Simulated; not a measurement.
**Point defect Sr interstitial in alpha quartz**

Level of theory: PBE, PAW (plane waves to 420 eV). The supercell holds 72 host sites (2×2×2 repeats of the unit cell), with a 2×2×2 Γ-centred k-point sampling for the final energies. Site at the start: void with 6O2Si nearest. Finite-size correction: monopole term and site-potential alignment. Dielectric constants: PBE linear response of the host. Host gap at this level: 5.68 eV. These values are not converged in cell size to better than tenths of an eV. Levels are measured in PBE's own, too narrow, gap. Spin–orbit coupling is left out. Each state is the lowest found from its start.

Formation energies E_f are given with the Fermi level at the valence-band maximum. Chemical conditions: O-rich (Δμ(Sr) = -5.44 eV, bounded by rock-salt SrO; only phases computed here count, gases as isolated molecules at 0 K); Si-rich (Δμ(Sr) = -1.28 eV, bounded by rock-salt SrO; only phases computed here count, gases as isolated molecules at 0 K). Reference phases: Sr: fcc Sr.

The name describes the start; the neighbours show where the added atom ended.

```tsv
charge	moment (μB)	point group	largest move off a lattice site (Å)	neighbours of the added atom at the end (Å)	image correction with alignment (eV)	E_f, O-rich (eV)	E_f, Si-rich (eV)
+2	not spin-polarised	C2	0.69	O 2.43, O 2.43, O 2.52, O 2.52, O 2.58, O 2.58	2.40	-0.92	-5.08
+1*	quenched	C2	0.69	O 2.44, O 2.44, O 2.53, O 2.54, O 2.59, O 2.59	–	–	–
0*	not spin-polarised	C2	0.68	O 2.44, O 2.44, O 2.53, O 2.53, O 2.59, O 2.59	–	–	–
```

* At this level the carrier isn't localised at the defect: at charge +1 electrons occupy the conduction band; at charge 0 electrons occupy the conduction band. Such a state is shallow or no state of the defect, and this cell gives it no level.

Point groups are those of the whole cell at tolerances of 0.03 and 0.1 Å ("near" where only the looser one holds); none is given for unsettled states.

Starting moments that weren't kept: charge +1 began with 1 μB and ended with 0.0.

Flagged in the runs: a doubtful potential alignment, a host whose relaxation on this sampling wasn't shown to rest, a strain field that reaches the edge of the cell.
